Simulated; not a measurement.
**Σ25 (001) twist, annealed from start 2, in Al (fcc)**

Prepared with Mendelev's EAM (Al_mm.eam.fs) (LAMMPS): 40 ps at 600 K, cooling over 40 ps and minimisation with the cell free along the normal, at the potential's lattice parameter; then scaled to the PBE one. Geometry as solved with PBE, support functions at accuracy medium on the grid of 420 eV (unnamed code).

Geometry partly relaxed: the largest remaining force component is 0.127 eV/Å.

```xyz
388
Lattice="14.29 0.00 0.00 0.00 14.29 0.00 0.00 0.00 32.53" Properties=species:S:1:pos:R:3 pbc="T T T"
Al    12.68    13.98     0.76
Al     8.67     0.26     0.77
Al    10.96     1.97     0.79
Al    13.25     3.68     0.76
Al     4.67     0.83     0.74
Al     6.96     2.55     0.76
Al     9.23     4.27     0.77
Al    11.51     5.96     0.77
Al     2.09    11.38    31.24
Al     2.97     3.11     0.76
Al     1.26     5.38     0.77
Al     5.27     4.84     0.74
Al     7.53     6.54     0.75
Al     9.79     8.23     0.74
Al    10.09    10.18    31.24
Al    12.09     9.96     0.78
Al    13.81     7.68     0.78
Al     3.55     7.11     0.77
Al     5.83     8.81     0.76
Al     8.10    10.52     0.76
Al    10.39    12.25     0.77
Al     1.82     9.40     0.76
Al     4.10    11.11     0.76
Al     6.38    12.81     0.76
Al     0.10    11.69     0.76
Al    10.66    14.26     2.82
Al    12.95     1.69     2.82
Al    12.65    13.99     4.87
Al     6.66     0.55     2.82
Al     8.95     2.27     2.84
Al    11.23     3.98     2.83
Al    13.52     5.69     2.83
Al     8.64     0.27     4.87
Al    10.93     1.99     4.87
Al    13.22     3.71     4.87
Al     0.38    13.70     2.81
Al     2.66     1.12     2.81
Al     4.95     2.84     2.81
Al     7.24     4.56     2.83
Al     9.51     6.27     2.84
Al    11.79     7.98     2.83
Al    14.09     9.70     2.82
Al     4.65     0.85     4.86
Al     6.93     2.56     4.88
Al     9.22     4.29     4.89
Al    11.50     6.00     4.88
Al    13.79     7.71     4.87
Al     0.95     3.40     2.82
Al     3.24     5.12     2.82
Al     5.52     6.83     2.83
Al     7.80     8.55     2.84
Al    10.08    10.26     2.83
Al    12.38    11.99     2.82
Al     0.65     1.42     4.86
Al     2.93     3.14     4.86
Al     5.22     4.85     4.88
Al     7.50     6.57     4.90
Al     9.78     8.28     4.89
Al    12.07     9.99     4.87
Al     0.08    11.72     4.86
Al     1.52     7.41     2.83
Al     3.81     9.12     2.82
Al     6.09    10.84     2.82
Al     8.37    12.55     2.82
Al     1.22     5.42     4.87
Al     3.51     7.14     4.87
Al     5.80     8.85     4.88
Al     8.07    10.56     4.89
Al    10.35    12.28     4.87
Al     2.09    11.41     2.82
Al     4.37    13.13     2.81
Al     1.79     9.43     4.87
Al     4.08    11.14     4.87
Al     6.36    12.85     4.87
Al     2.37    13.42     4.86
Al    10.63     0.01     6.93
Al    12.92     1.73     6.92
Al    12.63    14.04     8.97
Al     6.64     0.57     6.93
Al     8.91     2.29     6.94
Al    11.20     4.01     6.94
Al    13.49     5.72     6.92
Al     8.62     0.31     9.02
Al    10.89     2.02     8.98
Al    13.20     3.74     8.97
Al     0.35    13.73     6.92
Al     2.64     1.14     6.91
Al     4.93     2.86     6.93
Al     7.20     4.59     6.95
Al     9.48     6.31     6.97
Al    11.76     8.00     6.94
Al    14.06     9.73     6.93
Al     4.63     0.85     8.97
Al     6.90     2.58     8.99
Al     9.17     4.31     9.00
Al    11.46     6.02     8.98
Al    13.76     7.73     8.96
Al     0.93     3.43     6.92
Al     3.21     5.16     6.92
Al     5.50     6.87     6.96
Al     7.78     8.58     6.97
Al    10.05    10.29     6.95
Al    12.34    12.02     6.93
Al     0.63     1.45     8.97
Al     2.92     3.16     8.97
Al     5.20     4.89     9.01
Al     7.47     6.61     9.04
Al     9.75     8.30     9.04
Al    12.03    10.02     8.99
Al     0.04    11.74     8.97
Al     1.49     7.44     6.92
Al     3.78     9.15     6.93
Al     6.07    10.86     6.95
Al     8.35    12.58     6.94
Al     1.20     5.45     8.96
Al     3.49     7.18     9.00
Al     5.78     8.88     9.02
Al     8.06    10.58     9.03
Al    10.32    12.31     8.99
Al     2.05    11.44     6.92
Al     4.35    13.14     6.93
Al     1.76     9.46     8.98
Al     4.05    11.17     8.98
Al     6.35    12.87     9.00
Al     2.33    13.44     8.96
Al    10.60     0.06    11.06
Al    12.92     1.77    11.02
Al    12.62    14.18    13.03
Al     6.61     0.57    11.08
Al     8.84     2.34    11.10
Al    11.14     4.03    11.02
Al    13.48     5.76    11.01
Al     8.59     0.33    13.14
Al    10.81     2.10    13.06
Al    13.21     3.80    12.98
Al     0.35    13.77    11.06
Al     2.62     1.13    11.03
Al     4.91     2.85    11.01
Al     7.17     4.62    11.06
Al     9.42     6.33    11.11
Al    11.73     8.03    11.05
Al    14.04     9.72    11.01
Al     4.57     0.70    13.11
Al     6.75     2.54    13.15
Al     8.99     4.38    13.21
Al    11.42     5.99    12.99
Al    13.70     7.66    13.14
Al     0.92     3.44    11.03
Al     3.17     5.20    11.01
Al     5.49     6.97    11.14
Al     7.76     8.61    11.19
Al    10.00    10.31    11.13
Al    12.30    12.06    10.99
Al     0.67     1.44    13.15
Al     2.97     3.14    12.98
Al     5.14     4.94    12.98
Al     7.45     6.64    13.29
Al     9.75     8.27    13.27
Al    12.07    10.03    12.97
Al    14.23    11.80    12.96
Al     1.45     7.47    11.05
Al     3.74     9.20    11.07
Al     6.06    10.89    11.07
Al     8.36    12.59    11.11
Al     1.23     5.47    13.08
Al     3.43     7.30    13.08
Al     5.75     9.12    13.24
Al     8.11    10.56    13.33
Al    10.43    12.39    13.13
Al     2.01    11.50    11.04
Al     4.32    13.16    11.03
Al     1.62     9.48    13.11
Al     3.89    11.24    13.03
Al     6.39    12.78    13.09
Al     2.25    13.52    13.42
Al    10.63     0.28    15.11
Al    12.54     0.66    17.13
Al     4.44     2.37    15.17
Al     8.64     2.40    15.14
Al    11.01     4.17    14.98
Al    13.63     5.46    15.15
Al    12.71    12.54    15.12
Al    12.95     1.97    14.93
Al     8.34     4.43    17.16
Al     9.43     6.93    16.95
Al    11.59     7.43    15.23
Al     7.86     8.54    15.31
Al    13.62     9.56    15.15
Al     1.24     3.39    15.00
Al     3.33     5.27    15.00
Al     5.36     7.20    15.05
Al     6.62     4.52    15.15
Al     8.53    12.56    15.14
Al    10.48    10.39    15.10
Al     1.45     7.50    15.13
Al     3.56     9.53    15.15
Al     4.97    12.08    15.30
Al     6.56     0.34    15.11
Al     1.48    11.48    15.06
Al     4.11     4.01    17.24
Al    11.84     5.17    17.27
Al     4.52    14.27    16.91
Al    11.37     9.05    17.31
Al     6.05     6.17    17.31
Al     7.79     6.44    19.32
Al     8.78    10.46    17.15
Al    10.72    12.67    17.08
Al    14.02     3.28    17.15
Al     1.60     5.50    17.07
Al     3.56     7.65    17.12
Al     5.80     9.75    16.81
Al     6.83    12.45    17.21
Al     8.62     0.37    17.10
Al    10.47     2.58    17.14
Al    13.71     7.37    17.13
Al     1.31     9.52    17.09
Al     3.01    11.82    17.17
Al     2.24     1.61    16.85
Al    13.20    11.18    17.29
Al     0.69    13.58    16.67
Al    12.25     2.98    19.22
Al    10.00     4.74    19.31
Al    11.64     7.04    19.24
Al    11.97     5.05    21.30
Al     6.12     4.15    19.23
Al     6.43     2.27    17.09
Al     9.35     8.69    19.24
Al    11.08    10.97    19.24
Al     7.98     4.46    21.41
Al     9.68     6.72    21.45
Al    11.41     8.99    21.25
Al     0.28     1.25    18.99
Al     1.97     3.56    19.03
Al     3.77     5.87    19.22
Al     5.53     8.13    19.17
Al     7.10    10.40    19.25
Al     8.83    12.67    19.18
Al    10.58     0.63    19.15
Al     4.00     3.87    21.14
Al     5.74     6.14    21.39
Al     7.43     8.38    21.43
Al     9.09    10.66    21.33
Al    10.84    13.00    21.21
Al    13.97     5.31    19.18
Al     1.48     7.52    19.13
Al     3.28     9.79    19.05
Al     4.89    12.15    19.12
Al     6.56     0.20    19.08
Al     8.36     2.42    19.14
Al    14.26     3.25    21.17
Al     1.69     5.52    21.23
Al     3.47     7.79    21.25
Al     5.15    10.11    21.23
Al     6.81    12.44    21.23
Al     8.55     0.43    21.19
Al    10.25     2.69    21.24
Al    13.48     9.23    19.19
Al     0.93    11.58    19.07
Al     2.56    13.91    18.95
Al     4.30     1.88    19.05
Al    13.72     7.30    21.26
Al     1.22     9.54    21.10
Al     2.91    11.87    21.06
Al     4.58    14.19    21.08
Al     6.33     2.20    21.23
Al    12.87    13.22    19.15
Al    13.19    11.23    21.13
Al     0.59    13.61    21.07
Al     2.24     1.62    21.04
Al    12.61     0.97    21.22
Al     9.95     4.74    23.44
Al    11.71     7.14    23.36
Al    11.81     5.31    25.31
Al     5.96     4.24    23.49
Al     7.69     6.45    23.69
Al     9.40     8.66    23.54
Al    11.17    11.01    23.15
Al     8.03     4.38    25.61
Al     9.40     6.74    26.11
Al    11.60     9.40    25.26
Al    12.28     2.95    23.12
Al     1.76     3.38    23.22
Al     3.64     5.67    23.33
Al     5.45     8.07    23.49
Al     6.99    10.43    23.36
Al     8.79    12.75    23.24
Al    10.58     0.66    23.22
Al     3.61     3.35    25.24
Al     5.94     6.17    26.18
Al     7.29     8.57    25.72
Al     8.98    10.80    25.19
Al    10.92    12.85    25.11
Al    13.94     5.32    23.25
Al     1.46     7.53    23.27
Al     3.16     9.83    23.11
Al     4.73    12.26    23.23
Al     6.56     0.17    23.21
Al     8.35     2.44    23.33
Al    13.88     3.38    25.18
Al     1.56     5.43    25.25
Al     3.53     7.54    25.32
Al     4.74    10.31    25.22
Al     6.63    12.54    25.29
Al     8.63     0.38    25.29
Al    10.54     2.61    25.25
Al    13.55     9.36    23.26
Al     0.98    11.60    23.03
Al     2.50    14.03    22.98
Al     4.27     1.92    23.04
Al    13.76     7.45    25.29
Al     1.48     9.58    25.21
Al     2.46    12.48    25.14
Al     4.44     0.18    25.07
Al     6.37     2.17    25.18
Al    13.00    13.24    23.09
Al    13.72    11.58    25.19
Al     0.38    13.67    26.95
Al     1.30     1.18    24.92
Al    12.77     0.76    25.00
Al    10.99     4.07    27.52
Al    11.75     7.67    27.28
Al    11.21     3.97    31.25
Al     2.84     1.02    27.16
Al     5.12     2.92    27.40
Al     9.34     7.82    28.83
Al    12.25    11.96    27.33
Al    13.27     3.72    29.30
Al     8.49     5.11    28.44
Al    14.10     9.66    31.27
Al     2.40    13.37    29.13
Al     0.75     1.37    29.15
Al     1.28     3.35    27.20
Al     3.49     5.26    27.21
Al    10.08    10.03    27.43
Al     8.56    12.53    27.24
Al    10.73     0.18    27.20
Al     2.71     1.09    31.22
Al     3.07     3.13    29.24
Al     5.68     5.12    28.93
Al     8.13    10.39    29.28
Al    10.36    12.24    29.29
Al    13.66     5.50    27.26
Al     1.55     7.44    27.23
Al     4.03     9.02    27.49
Al     6.32    10.62    27.36
Al     6.61     0.41    27.22
Al     8.79     2.36    27.32
Al    12.99     1.68    31.25
Al     3.33     5.10    31.24
Al     3.65     7.07    29.27
Al     6.49     7.90    28.51
Al     6.44    12.76    29.22
Al     8.68     0.26    29.21
Al    10.91     1.99    29.29
Al    13.93     9.60    27.21
Al     2.07    11.19    27.36
Al     4.44    12.82    27.17
Al     4.72     0.78    29.21
Al    13.82     7.61    29.22
Al     1.81     9.31    29.29
Al     4.17    11.06    29.29
Al     4.41    13.10    31.24
Al     7.03     2.62    29.29
Al    12.71    13.99    29.18
Al    12.08     9.87    29.28
Al     0.07    11.65    29.19
Al     1.00     3.38    31.24
Al    13.01     1.87    27.36
Al     0.40    13.68    31.21
Al    11.77     7.94    31.26
Al     7.29     4.58    31.16
Al    11.47     5.96    29.33
Al     0.69     1.39     0.75
Al     1.34     5.38    29.21
Al     5.00     2.85    31.22
Al     5.60     6.84    31.15
Al     9.48     6.22    31.14
Al     8.39    12.52    31.27
Al    10.68    -0.04    31.26
Al    13.56     5.67    31.29
Al     1.54     7.36    31.28
Al     3.86     9.08    31.23
Al     7.81     8.46    31.12
Al     6.69     0.53    31.25
Al     8.96     2.29    31.26
Al     2.39    13.40     0.75
Al     6.13    10.75    31.23
Al    12.38    11.96    31.26
```
